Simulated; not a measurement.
# Cl interstitial (silicon host)

Level of theory: PBE, PAW (plane waves to 420 eV). The supercell holds 64 host sites (2×2×2 repeats of the unit cell), with a 2×2×2 shifted k-point sampling for the final energies. Site at the start: void with 4Si nearest. Energies of charged states are corrected for periodic images (point charge plus alignment at distant sites). Dielectric constants: PBE linear response of the host. Host gap at this level: 0.61 eV. Finite-size and sampling errors can reach tenths of an eV here. The semilocal functional narrows the gap, so deep levels can fall outside it. Spin–orbit coupling is left out. Each state is the lowest found from its start.

Formation energies E_f are given with the Fermi level at the valence-band maximum. Chemical conditions: impurity bounded by its compound with the host (Δμ(Cl) = -1.63 eV, bounded by SiCl4 (P2_1/c); only phases computed here count, gases as isolated molecules at 0 K). Reference phases: Cl: Cl2 molecule in a box.

The name describes the start; the neighbours show where the added atom ended. Only in the +1 state did Cl leave the void, to bridge two Si atoms. The neutral and −1 states stayed in the void and weren't started from the bridging site, so their formation energies are those of the void site, not of the ground state. Lower states must exist for both charges: the +1 state with one or two electrons added at the conduction-band edge already costs less.

```json
[
 {"charge": "+1", "moment (μB)": "not spin-polarised", "point group": "near C2", "largest move off a lattice site (Å)": "0.78", "neighbours of the added atom at the end (Å)": "Si 2.16, Si 2.16, Si 2.81, Si 2.82", "image correction with alignment (eV)": "0.29", "E_f, impurity bounded by its compound with the host (eV)": "3.32"},
 {"charge": "0†", "moment (μB)": "fractional", "point group": "–", "largest move off a lattice site (Å)": "0.11", "neighbours of the added atom at the end (Å)": "Si 2.45, Si 2.46, Si 2.49, Si 2.50", "image correction with alignment (eV)": "0.00", "E_f, impurity bounded by its compound with the host (eV)": "5.20"},
 {"charge": "−1", "moment (μB)": "not spin-polarised", "point group": "Td", "largest move off a lattice site (Å)": "0.09", "neighbours of the added atom at the end (Å)": "Si 2.46, Si 2.46, Si 2.46, Si 2.46", "image correction with alignment (eV)": "-0.05", "E_f, impurity bounded by its compound with the host (eV)": "5.16"}
]
```

† Not settled in this cell, so no level is given: charge 0: fractional moment, a level filled in part, carriers not clearly localised.

Point groups are those of the whole cell at tolerances of 0.03 and 0.1 Å ("near" where only the looser one holds); none is given for unsettled states.
